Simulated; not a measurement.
# A computed series for hypothetical P-62m Y3Si5: response to strain

Take Y3Si5 (space group P-62m, No. 189; a hypothetical phase, not in the database extracts checked) as the base.

```
CELL_PARAMETERS angstrom
      6.59141     0.00000     0.00000
     -3.29571     5.70833     0.00000
      0.00000     0.00000     4.18882
ATOMIC_POSITIONS crystal
  Y  0.00000 0.64755 0.00000
  Y  0.64755 0.00000 0.00000
  Y  0.35245 0.35245 0.00000
  Si 0.66667 0.33333 0.50000
  Si 0.33333 0.66667 0.50000
  Si 0.00000 0.27015 0.50000
  Si 0.27015 0.00000 0.50000
  Si 0.72985 0.72985 0.50000
```

Cartesian axes are those of the cell as printed.

Strains are applied to the cell and any free atomic positions relax; under biaxial strain the out-of-plane vector relaxes too.

Computed with PBE, PAW, 420 eV (no spin-orbit coupling).

Notes on the quantities. energy relative to the base: free energy F; pressure: mean of the normal stresses, compression positive.

```tsv
change	energy relative to the base	largest internal atomic displacement	volume per atom	pressure
base	0 meV/atom	–	19.70 Å³	0.0 GPa
biaxial strain −0.32 %, plane normal [001], relaxed out of plane	–	–	19.62 Å³	0.3 GPa
isotropic strain −2.38 %	+27 meV/atom	0.063 Å	18.33 Å³	6.8 GPa
isotropic strain +3.17 %	+40 meV/atom	0.102 Å	21.63 Å³	-6.1 GPa
isotropic strain +3.58 %	+50 meV/atom	0.115 Å	21.89 Å³	-6.7 GPa
```

Without a gap, meshes like the base's 8×8×11 leave anisotropic stresses uncertain by several tenths of a GPa, and small strain energies with them. Whether these cells are dynamically stable was not tested. All final runs are without spin polarisation. An odd electron count without spin: Y3Si5.
